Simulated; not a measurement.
Start from TiC in the rock salt structure (space group Fm-3m, No. 225; a = 4.3285 Å).

The other end (x = 1) is TiSn in the rock salt structure (space group Fm-3m, No. 225; a hypothetical phase, not in the database extracts checked): 21.77 Å³/atom, gap zero; this end may not be an ambient phase.

Calculations: r2SCAN (PAW, without spin-orbit coupling), earlier PAW set.

Sn replaces a fraction x of C; each row is one arrangement (x, atoms in the cell, starting space group or random), relaxed within its starting symmetry.

One change was made to it. Results:

| quantity | base | after |
|---|---|---|
| mixing energy (to 0.01 eV only: unlike meshes or grids) (against an end that may be hypothetical) | – | +0.91 eV/atom |
| shortest interatomic distance | 2.164 Å | 2.367 Å |

### Question
What was done to the base?
(A) x(Sn) = 0.333, 6 atoms, P-3m1
(B) x(Sn) = 0.25, 8 atoms, Pm-3m
(C) x(Sn) = 0.75, 8 atoms, Pmmm
(D) x(Sn) = 0.25, 8 atoms, Cmmm

### Answer
B, x(Sn) = 0.25, 8 atoms, Pm-3m. For comparison, the mixing energy in the other runs: x(Sn) = 0.25, 8 atoms, Cmmm gives +0.45 eV/atom; x(Sn) = 0.333, 6 atoms, P-3m1 gives -0.17 eV/atom; x(Sn) = 0.75, 8 atoms, Pmmm gives +0.18 eV/atom.

Each cell is one ordered arrangement of few atoms, which overstates ordering effects compared with a random alloy. In the Pm-3m cell symmetry fixes every atom's site, so only the cell length could relax, and a distorted structure may lie lower. No phonon test of stability was made. The final runs are not spin-polarised. Under x(Sn) = 0.333, 6 atoms, P-3m1 and x(Sn) = 0.75, 8 atoms, Pmmm the cell changed shape so far that it is another structure.
